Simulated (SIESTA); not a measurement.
Band structure of SnS2 (P-3m1, 3 atoms in the cell).

```
SnS2
1.0
    3.68607     0.00000     0.00000
   -1.84303     3.19223     0.00000
    0.00000     0.00000     6.24876
Sn S
1 2
Direct
  0.00000   0.00000   0.00000
  0.33333   0.66667   0.23465
  0.66667   0.33333   0.76535
```

Method: GGA PBE, numerical atomic orbitals DZP, PseudoDojo PBE standard norm-conserving potentials (rewritten from UPF to PSML) in SIESTA.

Settings: XC.functional = GGA; XC.authors = PBE; potentials = PseudoDojo PBE standard; PAO.BasisSize = DZP; PAO.EnergyShift = 0.01 Ry; MeshCutoff = 300 Ry; kgrid.MonkhorstPack = 7 7 4; OccupationFunction = FD; ElectronicTemperature = 50 meV; MaxSCFIterations = 150; SCF.Mixer.Method = Broyden; SCF.Mixer.Weight = 0.2; SCF.Mixer.History = 8; SCF.DM.Tolerance = 1.0E-05.

The starting cell comes from a database of computed structures (which also holds hypothetical and non-ambient phases and stackings), without a prior relaxation at this level. Its lattice was rescaled by a random factor within 2.5 % of one. Values carry the incompleteness of an atom-centred basis.

Q: Predict the gap along the standard path and the places of the band edges.

A: The gap along the path is 1.50 eV, from a point between K and Γ to a point between L and M; the smallest direct gap on it is 1.83 eV.

Levels in eV from the top of the valence band on the path, bands 10 to 14:
```
point     10     11     12     13    14
-----  -----  -----  -----  -----  ----
Γ      -0.53  -0.23  -0.23  -0.04  2.05
M      -2.38  -2.30  -0.65  -0.22  1.64
K      -3.50  -3.11  -0.95  -0.95  2.35
A      -0.56  -0.56  -0.18  -0.18  2.84
L      -2.31  -1.74  -0.51  -0.41  1.53
H      -3.76  -3.30  -0.31  -0.31  3.00
```

Higher empty bands are left out: an atom-centred basis made for the valence describes them poorly.
